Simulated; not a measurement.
# monolayer 1H WSe2: the defect Co on the W site (Co_W)

The numbers are results of PBE, PAW (plane waves to 420 eV), not measurements. A supercell of 48 sites (4×4×1 repeats of a cell of 3 atoms) was used; the energies come from a 3×3×1 Γ-centred sampling of its zone. Site at the start: the W site. Spin–orbit coupling is left out, which matters for these heavy elements, and no Hubbard U is applied to the open shells. Runs started with 3 and 1 μB ended in the same state, so no low-spin state was found to compare with.

```csv
charge,moment (μB),point group,largest move off a lattice site (Å),above the lowest spin state (eV)
0,3.0,D3h,0.13,0.00
```

Point groups are those of the whole cell at tolerances of 0.03 and 0.1 Å ("near" where only the looser one holds); none is given for unsettled states.

Starting moments that weren't kept: charge 0 began with 1 μB and ended with 3.0.

Both runs together cost roughly 11 core-hours.
